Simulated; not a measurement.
Input:

```
CELL_PARAMETERS angstrom
     -1.60345     1.60345     1.60345
      1.60345    -1.60345     1.60345
      1.60345     1.60345    -1.60345
ATOMIC_POSITIONS crystal
  Ta 0.00000 0.00000 0.00000
```

No spin polarisation.

Computed with Kohn–Sham DFT with the r2SCAN functional, run with PAW and 500 eV plane waves, without spin-orbit coupling. Settings: 28×28×28 k-points, 0.1 eV Fermi–Dirac smearing.

Q: What space group does the calculation give?

A: Im-3m (No. 229).

Q: Estimate the band gap.

A: Zero.

Q: What is the computed pressure?

A: 21.7 GPa.

The cells carry an imposed strain or load. Stability against distortions was not tested. The final runs are not spin-polarised. The cell was made from Ta in the bcc (W type) structure (space group Im-3m, No. 229) by this change: isotropic strain −3.00 %.
